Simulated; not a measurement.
Relaxation of the outer planes of the (11-22) surface of MgB2 in its 1x1 cell (cut with top plane 2 B + Mg, bottom plane 2 B + Mg), outermost plane spacing 1.16 Å in the ideal cut.

The numbers are results of PBE (plane waves to 420 eV, PAW), not measurements.

Set-up: 30 atoms, B20Mg10, 10.4 Å thick at the start (thin: gaps and levels are the slab's own); mesh 8x7x1; 0.1 eV smearing; dipole correction on; all atoms relaxed; start symmetry kept, larger cells not searched; no spin, no spin-orbit, no U.

| plane | atoms | bulk spacing to the next (Å) | relaxed spacing (Å) | change (%) | rumpling (Å) |
|---|---|---|---|---|---|
| 1 | Mg + 2 B | 1.158 | ___ | ___ | ___ |
| 2 | 2 B + Mg | 1.158 | 1.234 | 6.5 | 0.06 (Mg outermost) |

Q: Some entries are withheld; supply them.

A: 
- 1, relaxed spacing (Å): 0.985
- 1, change (%): -15.0
- 1, rumpling (Å): 0.19 (Mg outermost)
